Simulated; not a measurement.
We consider MgO2H2 (P-3m1, No. 164), described by PBE (PAW).

Run with plane-wave cutoff 520 eV, 12×12×8 k mesh (along the axes of the cell as run), Fermi–Dirac smearing 0.01 eV, scalar-relativistic PAW data made under PBE.

On both sides of the equilibrium volume: at 8.349 Å³/atom the pressure is 0.66 GPa and the direct gap at Γ 4.255 eV; at 8.689 Å³/atom they are -0.48 GPa and 4.048 eV. The fitted bulk modulus is 28.3 GPa.

Task: Work out the volume deformation potential of this gap and its pressure coefficient, in two ways.

Result: a_V = dE_g/d ln V = (4.048 − 4.255)/ln(8.689/8.349) = -5.19 eV. Since dP = −B d ln V, dE_g/dP = −a_V/B = 183 meV/GPa. Straight from the pressures: (4.255 − 4.048)/(0.66 − (-0.48)) = 182 meV/GPa. At this level and over this range the gap at Γ widens under pressure.

Note: the bulk modulus comes from volumes at which shape and atoms were relaxed.

The program is a code for electronic structure.
